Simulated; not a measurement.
The starting structures come from a database of crystals and need not be the phases stable at ambient conditions.

Data:

```yaml
crystal:
  lattice:
    - [3.44382, 0.00000, 0.00000]
    - [-1.72191, 2.98244, 0.00000]
    - [1.72191, -0.99415, 2.81187]
  atoms:
    - { symbol: Be, position: [0.00000, 0.00000, 0.00000] }
    - { symbol: S, position: [0.75000, 0.25000, 0.75000] }
```

Space group of this cell: F-43m, zinc blende. The cell is taken as given.

All values below come from r2SCAN (plane waves, PAW).

The current runs along the normal of the first two printed vectors; no spin-orbit coupling. Scaled by the factor s: both lengths across the current (ions clamped). The meshes follow the cell: 12×12×12 and 12×12 across at s = 0.98, 10×10×10 and 12×12 across at s = 1.00, 10×10×10 and 12×12 across at s = 1.02.

```tsv
s	mean pressure (GPa)	slowest mid-gap decay constant κ (1/Å)
0.98	4.2	?
1.00	-0.1	0.257
1.02	-3.6	0.268
```

Question: Take the slope of the slowest mid-gap decay constant κ against ln s from the two given rows, extrapolate to s = 0.98, and say what the run there gives.

Answer: Slope = (0.268 − 0.257) / ln 1.02 = 0.555 1/Å. The line gives 0.257 + (0.555) × ln 0.98 = 0.246 1/Å. The run gives 0.248 1/Å, close to the line: rounding of the printed values can account for most of the difference.
